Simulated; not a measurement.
**ZrSiS (P4/nmm, No. 129, 6 atoms in the cell; start mp-3938): properties by level of theory**

```
level (code)     lattice parameter a (Å)  lattice parameter c (Å)  cohesive energy (eV/atom)
---------------  -----------------------  -----------------------  -------------------------
LDA                       3.498                    7.972                       6.90
PBE                       3.554                    8.139                       5.84
PBEsol                    3.519                    8.028                       6.38
```

Caveats: the relaxation could not lower the start's symmetry, so the cell can be a saddle point above a distorted one (LDA, PBE, PBEsol). The program's density-functional and Hartree–Fock values are scalar-relativistic unless marked +SOC, with PAW data made under PBE.

Free atoms are spin-polarised, in the lowest state found; at levels without +SOC their spin–orbit coupling is left out.

The computed numbers hold no vibrational or temperature effects.

A start named mp-… is a Materials Project structure, which need not be a measured phase.

The program is a first-principles code.
